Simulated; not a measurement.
Quick settings and what they miss: LuB₂Rh₃ (P6/mmm, 6 atoms in the cell)

Self-consistent single point.

```yaml
crystal:
  lattice:
    - [5.51783, 0.00000, 0.00000]
    - [-2.75892, 4.77858, 0.00000]
    - [0.00000, 0.00000, 3.18461]
  atoms:
    - { symbol: Lu, position: [0.00000, 0.00000, 0.50000] }
    - { symbol: B, position: [0.33333, 0.66667, 0.50000] }
    - { symbol: B, position: [0.66667, 0.33333, 0.50000] }
    - { symbol: Rh, position: [0.50000, 0.50000, 0.00000] }
    - { symbol: Rh, position: [0.00000, 0.50000, 0.00000] }
    - { symbol: Rh, position: [0.50000, 0.00000, 0.00000] }
```

Level of theory: LDA (PW92), default PAW files made with PBE (plane waves).

Base settings: basis.ecutwfc = 30.9 Ry; kpoints.mp_grid.grid = 9 9 14; hamiltonian.xc = lda; hamiltonian.pseudopotentials = {kind: paw} (the program's default PAW files); scf.occupations.method = cold; scf.occupations.width = 0.01 Ry.

Tight run (finer mesh or higher cutoff; not a proven limit): basis.ecutwfc: 30.9 Ry → 43.4 Ry; kpoints.mp_grid.grid: 9 9 14 → 13 13 19; scf.convergence.dr2_threshold: default (1e-07 eV) → 1e-09 eV. It gave Fermi level (on the code's own zero) 17.06 eV; pressure -23.24 GPa.

Quick runs, as changes from the base:
- A: the base itself
- B: basis.ecutwfc: 30.9 Ry → 18.4 Ry; kpoints.mp_grid.grid: 9 9 14 → 3 3 3
- C: basis.ecutwfc: 30.9 Ry → 15.4 Ry; kpoints.mp_grid.grid: 9 9 14 → 8 8 8
- D: basis.ecutwfc: 30.9 Ry → 15.4 Ry; kpoints.mp_grid.grid: 9 9 14 → 2 2 2; hamiltonian.xc: lda → pbesol; scf.convergence.dr2_threshold: default (1e-07 eV) → 0.0001 eV [PBEsol]

Energies are extrapolated to zero smearing width, which holds to low order in the width alone.

Dashes: energy of D, another energy zero.

† marks runs with another functional, U, potentials or spin treatment: their distance from the tight run is not a convergence error alone.

The count of work is k-points × plane waves × bands × iterations; it is no time. 

Pressures in the table are the program's without its Pulay estimate, at a fixed set of plane waves; the tight run's value above holds the estimate.

The starting cell comes from a database of computed structures (which also holds hypothetical and non-ambient phases and stackings), without a prior relaxation at this level. Its lattice was rescaled by a random factor within 2.5 % of one. Spin polarisation is off. In the base run, with a pressure of about -23 GPa the cell is away from its equilibrium volume at this level.

| run | energy less tight (meV/atom) | pressure less tight (GPa) | count of work / tight |
|---|---|---|---|
| A | 0.3 | -0.10 | 0.22 |
| B | 1000.8 | -78.44 | 0.0069 |
| C | 4949.3 | -281.76 | 0.046 |
| D† | – | -272.86 | 0.0032 |

Among the runs at the tight run's level, the energy misses run from 0.3 to 4949.3 meV/atom.

Left out of this page: 2 runs of the series unsound by tests on forces, stress, charge or solver warnings.

Keys are those of the program.
